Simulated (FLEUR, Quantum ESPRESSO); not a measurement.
A FLEUR input for a self-consistent single point of AuZn (P1, 2 atoms in the cell) (DFT, PBE, all-electron FLAPW (FLEUR), scalar-relativistic valence):

Input of the input generator:

```
AuZn crystal
&input film=f /
1.0000000000 0.0000000000 0.0000000000
0.0000000000 1.0000000000 0.0000000000
0.0000000000 0.0000000000 1.0000000000
5.9526372926
1.0 1.0 1.0

2
30 0.4868120000 0.4968190000 0.4961740000
79 0.0131880000 0.0031810000 0.0038260000

&comp jspins=1 /
&kpt div1=8 div2=8 div3=8 gamma=t /
&end /
```

```xml
<?xml version="1.0" encoding="UTF-8" standalone="no"?>
<fleurInput fleurInputVersion="0.39">
   <comment>
      AuZn crystal                                                                                        
   </comment>
   <calculationSetup>
      <cutoffs Kmax="4.3" Gmax="15.0" GmaxXC="15.0" numbands="0"/>
      <scfLoop itmax="100" minDistance="0.00001" maxIterBroyd="15" imix="Anderson" alpha="0.05" precondParam="0.0" spinf="2.0"/>
      <coreElectrons ctail="T" frcor="F" kcrel="0" coretail_lmax="0"/>
      <xcFunctional name="pbe" relativisticCorrections="F"/>
      <magnetism jspins="1"/>
      <soc l_soc="F" theta="0.0" phi="0.0" spav="F"/>
      <expertModes spex="0" secvar="F"/>
      <geometryOptimization l_f="T" forcealpha="1.0" forcemix="BFGS" epsdisp="0.00001" epsforce="0.00001"/>
      <ldaU l_linMix="F" mixParam="0.05" spinf="1.0"/>
   </calculationSetup>
   <cell>
      <bzIntegration valenceElectrons="29.0" mode="gauss" fermiSmearingEnergy="0.00734986">
         <kPointListSelection listName="default-1"/>
         <!-- k-points included here -->
         <xi:include xmlns:xi="http://www.w3.org/2001/XInclude" href="kpts.xml"> </xi:include>
      </bzIntegration>
      <!-- symmetry operations included here -->
      <xi:include xmlns:xi="http://www.w3.org/2001/XInclude" href="sym.xml"> </xi:include>
      <bulkLattice scale="1.0">
         <bravaisMatrix>
            <row-1>    5.9526372926000004     0.0000000000000000     0.0000000000000000</row-1>
            <row-2>    0.0000000000000000     5.9526372926000004     0.0000000000000000</row-2>
            <row-3>    0.0000000000000000     0.0000000000000000     5.9526372926000004</row-3>
         </bravaisMatrix>
      </bulkLattice>
   </cell>
   <atomSpecies>
      <species name="Zinc (Zn)" element="Zn" atomicNumber="30">
         <mtSphere radius="2.35" gridPoints="811" logIncrement="0.015"/>
         <atomicCutoffs lmax="10" lnonsphr="8"/>
         <electronConfig flipSpins="F">
            <coreConfig>(1s1/2) (2s1/2) (2p1/2) (2p3/2) (3s1/2) (3p1/2) (3p3/2)</coreConfig>
            <valenceConfig>(4s1/2) (3d3/2) (3d5/2)</valenceConfig>
         </electronConfig>
         <energyParameters s="4" p="4" d="3" f="4"/>
         <lo type="HELO" l="2" n="4" eDeriv="0"/>
      </species>
      <species name="Gold (Au)" element="Au" atomicNumber="79">
         <mtSphere radius="2.35" gridPoints="811" logIncrement="0.016"/>
         <atomicCutoffs lmax="10" lnonsphr="8"/>
         <electronConfig flipSpins="F">
            <coreConfig>(1s1/2) (2s1/2) (2p1/2) (2p3/2) (3s1/2) (3p1/2) (3p3/2) (4s1/2) (3d3/2) (3d5/2) (4p1/2) (4p3/2) (5s1/2) (4d3/2) (4d5/2) (4f5/2) (4f7/2)</coreConfig>
            <valenceConfig>(5p1/2) (5p3/2) (6s1/2) (5d3/2) (5d5/2)</valenceConfig>
            <stateOccupation state="(6s1/2)" spinUp="0.5" spinDown="0.5"/>
         </electronConfig>
         <energyParameters s="6" p="6" d="5" f="5"/>
         <lo type="SCLO" l="1" n="5" eDeriv="0"/>
         <lo type="HELO" l="2" n="6" eDeriv="0"/>
      </species>
   </atomSpecies>
   <atomGroups>
      <atomGroup species="Zinc (Zn)">
         <relPos label="                   1">.4868120000 .4968190000 .4961740000</relPos>
         <force calculate="T" relaxXYZ="TTT"/>
      </atomGroup>
      <atomGroup species="Gold (Au)">
         <relPos label="                   2">.0131880000 .0031810000 .0038260000</relPos>
         <force calculate="T" relaxXYZ="TTT"/>
      </atomGroup>
   </atomGroups>
   <output dos="F" band="F" slice="F">
      <checks vchk="F" cdinf="F"/>
      <bandDOS minEnergy="-.5*Htr" maxEnergy="0.5*Htr" sigma="0.015" storeEVData="T"/>
      <vacuumDOS vacdos="F" integ="F" star="F" nstars="0" locx1="0.0" locy1="0.0" locx2="0.0" locy2="0.0" nstm="0" tworkf="0.0"/>
      <unfoldingBand unfoldBand="F" supercellX="1" supercellY="1" supercellZ="1"/>
      <plotting iplot="0" polar="F">
         <plot TwoD="T" vec1="  1.0  0.0  0.0" vec2="  0.0  1.0  0.0" vec3="  0.0  0.0  1.0" zero="  0.0  0.0  0.0" file="plot"/>
      </plotting>
      <chargeDensitySlicing numkpt="0" minEigenval="0.0" maxEigenval="0.0" nnne="0" pallst="F"/>
      <specialOutput eonly="F"/>
      <magneticCircularDichroism mcd="F" energyLo="-10.0" energyUp="0.0"/>
   </output>
  <!-- We include the file relax.xml here to enable relaxations (see documentation) -->
  <xi:include xmlns:xi="http://www.w3.org/2001/XInclude" href="relax.xml"> <xi:fallback/> </xi:include>
</fleurInput>
```

Give the Quantum ESPRESSO input for the same structure, mesh, smearing and functional.

One input that does it (others would too):

```fortran
&control
  calculation = 'scf',
  prefix = 'pwscf',
  outdir = './tmp/',
  pseudo_dir = './',
  tprnfor = .true.,
  tstress = .true.,
/
&system
  ibrav = 0,
  nat = 2,
  ntyp = 2,
  ecutwfc = 50,
  ecutrho = 450,
  occupations = 'smearing',
  smearing = 'gaussian',
  degauss = 0.0147,
/
&electrons
  conv_thr = 1e-10,
/
ATOMIC_SPECIES
Zn    65.3800  Zn.pbe-dn-rrkjus_psl.1.0.0.UPF
Au   196.9666  Au.pbe-n-rrkjus_psl.1.0.0.UPF
ATOMIC_POSITIONS crystal
Zn    0.4868120000    0.4968190000    0.4961740000
Au    0.0131880000    0.0031810000    0.0038260000
K_POINTS automatic
8 8 8  0 0 0
CELL_PARAMETERS angstrom
   3.1500000000     0.0000000000     0.0000000000
   0.0000000000     3.1500000000     0.0000000000
   0.0000000000     0.0000000000     3.1500000000
```

Basis, cutoffs, solver keys and any potentials are the target program's own. This input uses DFT, PBE, plane waves, PSlibrary ultrasoft (PBE) pseudopotentials.

The starting cell has typed, rounded lattice constants, without a prior relaxation at this level. Its atoms were displaced at random from the sites of space group no. 221.
